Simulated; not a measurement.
# PBE-D3(BJ) against PBEsol-D3(BJ): As, pressure 10 GPa

Start from As in the A7 type structure (space group R-3m, No. 166; a = 3.7835 Å, c = 10.1093 Å (hexagonal axes); layered).

(Cell as relaxed with PBE-D3(BJ).)

Levels (PAW): PBE-D3(BJ) (420 eV, no spin-orbit coupling); PBEsol-D3(BJ) (420 eV, no SOC).

Each level relaxes its own structure.

```tsv
base	PBE-D3(BJ)	PBEsol-D3(BJ)
volume per atom	20.89 Å³	19.75 Å³
lattice parameter a	3.783 Å	3.745 Å
band gap	zero	zero
```

It is then changed as follows: cell and atoms relaxed at a pressure of 10 GPa.

| quantity | PBE-D3(BJ) | PBEsol-D3(BJ) |
|---|---|---|
| volume per atom | 18.28 Å³ | ___ |
| c/a ratio | 2.539 | ___ |

Question: Predict the PBEsol-D3(BJ) column.

Answer: 
- volume per atom, PBEsol-D3(BJ): 17.59 Å³
- c/a ratio, PBEsol-D3(BJ): 2.508

PBE-D3(BJ)'s volume per atom lies 0.69 Å³ above PBEsol-D3(BJ)'s (3.9 %); PBE-D3(BJ)'s c/a ratio lies 0.031 above PBEsol-D3(BJ)'s. Neither level is exact; PBEsol-D3(BJ) is the comparison here, not a measurement.

The k-meshes are Γ-centred, 11×11×11 for PBE-D3(BJ) and 15×15×15 for PBEsol-D3(BJ). Load acts through the strain it causes; cell and atoms are relaxed under it. No phonon test of stability was made. No other phases were tried under pressure.
